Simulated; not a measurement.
Results of RPBE (plane waves, PAW) for CsCl-type PdIn.

The input as run:

Input:
```yaml
crystal:
  lattice:
    - [3.4026642084, 0.0, 0.0]
    - [0.0, 3.4026642084, 0.0]
    - [0.0, 0.0, 3.4026642084]
  atoms:
    - { symbol: In, position: [0.5, 0.5, 0.5] }
    - { symbol: Pd, position: [0.0, 0.0, 0.0] }
basis:
  ecutwfc: 520
  ecutrho_ratio: 4
  xc_grid: 2
kpoints:
  mp_grid: { grid: [18, 18, 18] }
hamiltonian:
  xc: rpbe
  dispersion: none
  pseudopotentials: { kind: paw }
scf:
  occupations: { method: fermi_dirac, width: 0.05 }
  convergence: { dr2_threshold: 0.0000000002 }
output:
  forces: true
  stress: true
  eigenvalues: true
```

Question: How many irreducible k-points, plane waves at Γ does the program set up, and what pressure does the run end with?

Answer: 220 irreducible k-points, 1045 plane waves at Γ; P = -4.50 GPa, so the cell is stretched on average and its volume would shrink at this level.

Output (set-up and result lines):

```
Crystal: 2 atoms, lattice volume = 39.396 Å³
Basis set: ecut = 520 eV, 1045 PW (Γ), exchange–correlation on 54×54×54 points (8 copies of the dense FFT grid, shifted against one another)
Bands: 20, of which v1, the nominal top of the filled ones, is band 16 counted from 1 (15 counted from 0)
Symmetry: 48 space group operations
Space group: Pm-3m (ITA 221), of the structure as read, at distance tolerance 3.4e-5 Å
k-points: 220 of 5832
Functional: x = rpbe, c = pbe(β = 0.06672455060314922)
SCF iter   1: F=—  HF=-12587.756273 eV  |F-HF|=—  |Δ(HF+E_count)|=         —  Δρ=5.93e-3  dr2=1.51e-2
SCF iter   2: F=—  HF=-12587.753592 eV  |F-HF|=—  |Δ(HF+E_count)|=   2.68e-3  Δρ=1.91e-3  dr2=7.48e-4
  ...
SCF iter   7: F=—  HF=-12587.753418 eV  |F-HF|=—  |Δ(HF+E_count)|=   2.38e-9  Δρ=1.75e-6  dr2=1.08e-9
SCF iter   8: F=-12587.753418 eV  HF=-12587.753418 eV  |F-HF|=0.00e0  |Δ(HF+E_count)|=  7.46e-11  Δρ=2.70e-7  dr2=2.27e-11
SCF 1 converged in 8 iterations: F = -12587.753418 eV  dr2 = 2.27e-11
SCF converged after 8 iterations
Free energy (F): -12587.753418 eV
Internal energy: -12587.747073 eV  (E = F + TS)
E sigma→0 (E₀):  -12587.750246 eV
Fermi energy:    14.469264 eV
--- Forces (eV/Å), atoms counted from 1 ---
  atom   1  In     0.00000000    -0.00000000     0.00000000
  atom   2  Pd    -0.00000000     0.00000000     0.00000000
--- Stress (GPa, compression-positive) ---
       -4.495335      -0.000000      -0.000000
       -0.000000      -4.495335       0.000000
        0.000000       0.000000      -4.495335
  P = ⅓ Tr σ = -4.4953 GPa (-44.953 kbar)
```

The cell is one volume of an energy–volume scan, off the minimum.

The PAW data were made under PBE.

The volume was set for the scan and isn't RPBE's equilibrium volume.

The result took about 13 core-seconds (a rough figure).
